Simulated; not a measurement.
Ir: response to strain

The reference is Ir in the fcc (Cu type) structure (space group Fm-3m, No. 225; relaxed with 0.1 eV smearing).

```xyz
1
Lattice="0.0000 1.9155 1.9155 1.9155 0.0000 1.9155 1.9155 1.9155 0.0000" Properties=species:S:1:pos:R:3 pbc="T T T"
Ir     0.0000     0.0000     0.0000
```

Strains are applied to the cell and any free atomic positions relax.

Computed with PBEsol, PAW, 420 eV (spin-orbit coupling left out).

Candidates:
(a) isotropic strain −2.50 %
(b) isotropic strain +2.00 %
(c) isotropic strain −0.50 %
(d) isotropic strain −1.00 %
(e) isotropic strain +1.50 %

Notes on the quantities. energy relative to the base: free energy F.

Q: Order them by energy relative to the base, lowest first.

A: (c) isotropic strain −0.50 % (+3.9 meV/atom), (d) isotropic strain −1.00 % (+16 meV/atom), (e) isotropic strain +1.50 % (+32 meV/atom), (b) isotropic strain +2.00 % (+56 meV/atom), (a) isotropic strain −2.50 % (+105 meV/atom)

Stability against distortions was not tested. The final runs are not spin-polarised.
